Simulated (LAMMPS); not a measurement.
Molecular dynamics of Cu (fcc), a cell 115 Å long along the (001) normal (6076 atoms) with 68 % of it melted and the whole then held at 1220 K and zero normal pressure.

Level of theory: classical MD, pair style meam, file AlSiMgCuFe.meam, run in LAMMPS.

Task: Estimate the interface speed (growth positive), the direction for this model.

Result: interface speed (growth positive): -18.6 ± 0.8 m/s; direction: the crystal melts back.
